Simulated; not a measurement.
# Cl on the 1x1 (110) surface of bcc Ta, one in a 2x2 cell, started at the site 'top Ta'

The numbers are results of PBE (plane waves to 420 eV, PAW), not measurements.

Set-up: 17 atoms, 6.8 Å thick at the start under the adsorbate (thin: gaps and levels are the slab's own); mesh 5x5x1; 0.1 eV smearing; dipole correction on; 8 atoms held, the rest relaxed; start symmetry kept, larger cells not searched; no spin, no spin-orbit, no U, no dispersion correction. At the end it is bonded to Ta. In PBE this state lies 0.85 eV over the lowest of the starts that converged ('hollow Ta-Ta-Ta').

```json
{
  "adsorption energy against ½ Cl2(g)": "-2.35 eV",
  "work_function_of_the_top_face": "5.06 eV",
  "change_of_the_work_function": "0.29 eV",
  "change_of_the_step_from_the_bottom_to_the_top_vacuum_level_against_the_clean_slab": "0.33 eV",
  "energy_released_by_relaxation": "0.79 eV",
  "height of the binding atom over the mean of the host atoms within 0.3 Å of the top one": "4.393 bohr",
  "nearest_host_atoms_of_the_binding_atom": "Ta at 2.32 Å, Ta at 3.93 Å, Ta at 3.93 Å",
  "largest_move_of_a_host_atom": "0.31 Å",
  "cost": "about 5 core-minutes (a rough figure)"
}
```

A negative adsorption energy means that the adsorbate is more stable on the surface than in its reference.
